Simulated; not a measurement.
Hypothetical I4_132 C: response to strain

Start from C (space group I4_132, No. 214; a = 4.105 Å; a hypothetical phase, not in the database extracts checked; relaxed with 0.1 eV smearing). Axes: x, y, z lie along the cube axes.

Strains are applied to the cell and any free atomic positions relax.

Levels (PAW): PBEsol (420 eV, no spin-orbit coupling); r2SCAN (500 eV, scalar-relativistic without spin-orbit coupling).

Pressures by level, all at the geometries relaxed with PBEsol:

| case | PBEsol | r2SCAN |
|---|---|---|
| base | 0.0 GPa | 0.1 GPa |
| isotropic strain +0.70 % | -5.3 GPa | -5.3 GPa |
| isotropic strain +5.52 % | -31.4 GPa | -31.8 GPa |
| uniaxial strain ε_yy = +4.61 % | -11.2 GPa | -11.3 GPa |
| strain tensor (xx, yy, zz, yz, xz, xy) = (+2.94, +0.38, +1.11, +0.82, −1.15, +1.40) % | -11.1 GPa | -11.2 GPa |

Single points use the geometry relaxed with PBEsol. Their cutoffs differ, which shifts pressures a little. Relaxations started from symmetric cells, and stability against distortions was not tested. Competing phases were not computed, and the real material may leave this structure well within this range.
